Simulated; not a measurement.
Start from MgI$_{2}$ in the CdI2 type structure (space group P-3m1, No. 164; layered, stacked along the Cartesian z axis).

```
CELL_PARAMETERS angstrom
      4.12435     0.00000     0.00000
     -2.06218     3.57179     0.00000
      0.00000     0.00000     6.83112
ATOMIC_POSITIONS crystal
  Mg 0.00000 0.00000 0.00000
  I  0.33333 0.66667 0.24552
  I  0.66667 0.33333 0.75448
```

Cartesian axes are those of the cell as printed.

The values are results of PBE-D3(BJ), no spin-orbit coupling, not measurements.

The change: every lattice vector is shortened by 3.00 %, atoms relaxed at fixed cell.

Predict the stress tensor and what it implies for the stiffness.

Stress of the strained cell less that of the base (GPa, compression positive):
```
   2.59    0.00    0.00
   0.00    2.59    0.00
   0.00    0.00    1.60
```

Then B = −ΔP/(ΔV/V₀) with ΔV/V₀ = -0.0873 gives secant stiffness values (nonlinear terms included at this strain): B (at held cell shape, above the free-shape value) ≈ 26 GPa.

As a check, the harmonic strain energy −½ V₀ Δσ:ε is 21 meV/atom; the computed energy rise is 19 meV/atom.

No phonon test of stability was made.
